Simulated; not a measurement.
# C, point defects

The parent structure is a 28-atom supercell of C in the graphite type structure (space group P6_3/mmc, No. 194; a = 2.4583 Å, c = 6.5635 Å; layered, stacked along the Cartesian z axis) at its relaxed geometry.

One neutral defect a cell, atoms relaxed at fixed cell without spin polarisation, so magnetic states, which a vacancy in graphite can have, were not tried. In the cells with the interstitial and with S, whole carbon layers also slid sideways over each other, so the largest displacements there are not local relaxation alone.

The values are results of PBEsol-D3(BJ), spin-orbit coupling left out, not measurements.

| case | largest displacement of a host atom from its site in the perfect cell | pressure |
|---|---|---|
| perfect supercell | – | 0.0 GPa |
| C interstitial (started 1.75 Å from the nearest host atom) | 0.54 Å | 3.9 GPa |
| S on a C site | 1.53 Å | 7.1 GPa |
| C vacancy | ___ | ___ |

Q: Some entries are withheld; estimate them.

A: 
- C vacancy, largest displacement of a host atom from its site in the perfect cell: 0.24 Å
- C vacancy, pressure: -4.7 GPa

In so small a cell the defect repeats every few ångströms: this is an ordered array of defects, not a dilute defect.
